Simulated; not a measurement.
Base system: Rb2NaScI6 (space group Fm-3m, No. 225; a = 11.796 Å; a cell from a computed database, its experimental status unchecked).

Calculations: DFT with PBEsol, PAW potentials and a 420 eV plane-wave cutoff, no spin-orbit coupling, earlier PAW set.

One change was made to it. Results:

The band gap decreases by 0.15 eV (2.19 eV → 2.04 eV); the volume per atom shrinks by 3.05 Å³ (41.03 Å³ → 37.98 Å³).

**Question.** Name the change that was made.
(A) Rb → Cs
(B) Rb → H
(C) Na → Li

**Answer.** C, Na → Li. For comparison, the band gap in the other runs: Rb → Cs gives 2.22 eV; Rb → H gives zero.

The magnetic state is the one reached from the starting moments; the real material's order can differ, and small cells can't hold many antiferromagnetic ones. Spin-orbit coupling, missing from the scalar runs, can matter with I. No phonon test of stability was made. As relaxed here, Rb2LiScI6 and NaScH2I6 are hypothetical phases, not in the database extracts checked. For Cs2NaScI6 in this form, whether it has been made was not checked. Spin-polarised in the final run: NaScH2I6; the other runs are not.
